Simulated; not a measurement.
Surface energy of the (11-20) surface of hcp Tl in its 1x1 cell, outermost plane spacing 1.79 Å in the ideal cut, worked from total energies, which count from the potentials' own zero.

These are RPBE, at the PBE geometry (plane waves to 420 eV, PAW) values and carry that method's errors.

Slab: 14 atoms, 10.7 Å thick at the start; k 7x6x1, smearing 0.1 eV, dipole-corrected; single point; on the structure that PBE left under its start's symmetry; no spin, no spin-orbit, no U.

```csv
quantity,value
"slab, Tl14",-160426.6025 eV
"bulk cell, Tl2, on the slab's in-plane mesh",-22918.2045 eV
area of one face,35.132 Å²
```

Question: What surface energy follows, as the mean over the slab's two faces?

Answer: the slab holds N = 7 bulk cells, so E(slab) − N·E(bulk) = 0.829 eV. Divided by 2A = 70.26 Å² this is 11.8 meV/Å², and with 1 eV/Å² = 16.02 J/m², γ = 0.19 J/m².
